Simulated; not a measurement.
Worked calculations on one periodic cell of amorphous Ti$_{20}$O$_{39}$Cl$_{2}$: Ti20O39Cl2, 61 atoms, volume 783.5 Å³, made by a melt-quench on the CHGNet potential and relaxed with DFT. Oxygen atoms were pushed apart under 1.9 Å during the dynamics, to hinder bonds among them. It is a model cell: composition and starting density were chosen by hand, and all elements were melted together. Cycles of charging were run to anneal it. Level of theory: PBE, scalar-relativistic without spin-orbit coupling (plane waves to 420 eV, PAW). Sampling: a 2×2×2 Γ-centred mesh; Fermi-Dirac width 0.02 eV; no spin polarisation. Its volume was relaxed, its shape was free, and it stands at a mean pressure of 0.1 GPa with stress components up to 0.1 GPa; the relaxation ran on the zone centre alone. Its density went from a set 3.54 to 3.50 g/cm³. The cell is small and was quenched far faster than a real film, so it is one sample of the glass.

Count formal charges (Ti +4, O -2, Cl -1). What does the count lead one to expect at the Fermi level, and what does the calculation give?

20 × (+4) + 39 × (-2) + 2 × (-1) = 0. The charges balance, so the anion-derived valence states can be full and a gap can open. On this mesh the highest filled and lowest empty level lie 2.50 eV apart, the PBE gap of this cell, with a localised state at one edge or both.

Four energies for an added electron at PBE on the zone centre alone (charged cells in a uniform background, spin-polarised): neutral at the neutral geometry -74361.292 eV; charged at the neutral geometry -74352.683 eV; charged and relaxed -74352.739 eV; neutral at the charged geometry -74361.205 eV.

Find the two relaxation energies and their sum, the reorganisation energy.

On charging: -74352.683 − (-74352.739) = 0.056 eV. On discharging: -74361.205 − (-74361.292) = 0.087 eV. The sum is 0.143 eV. The carrier's level spreads over 14 of the 61 atoms' worth, so it counts as partly localised, most on one Ti atom with neighbours O 1.76 Å, O 1.87 Å, O 2.01 Å, O 2.04 Å, O 2.44 Å, Cl 2.44 Å (neutral geometry). The values are uncorrected: the image energy of a point charge in this cell, 2.84 × 14.40 / (2 × 9.2) = 2.2 eV before screening, is screened by electrons alone at the fixed geometry and by ions too after relaxing, and the carrier can be spread before it relaxes, so each term can be off by up to that value times 1/ε∞, some tenths of an eV. PBE's self-interaction favours spread-out carriers, so a hybrid can localise more.

Four energies for a hole at PBE on the zone centre alone (charged cells in a uniform background, spin-polarised): neutral at the neutral geometry -74361.292 eV; charged at the neutral geometry -74367.177 eV; charged and relaxed -74367.515 eV; neutral at the charged geometry -74360.273 eV.

Find the two relaxation energies and their sum, the reorganisation energy.

On charging: -74367.177 − (-74367.515) = 0.338 eV. On discharging: -74360.273 − (-74361.292) = 1.019 eV. The sum is 1.357 eV. The carrier's level spreads over 3 of the 61 atoms' worth, so it counts as localised, most on one O atom with neighbours Ti 1.81 Å, Ti 1.85 Å (neutral geometry). The values are uncorrected: the image energy of a point charge in this cell, 2.84 × 14.40 / (2 × 9.2) = 2.2 eV before screening, is screened by electrons alone at the fixed geometry and by ions too after relaxing, and the carrier can be spread before it relaxes, so each term can be off by up to that value times 1/ε∞, some tenths of an eV. PBE's self-interaction favours spread-out carriers, so a hybrid can localise more.
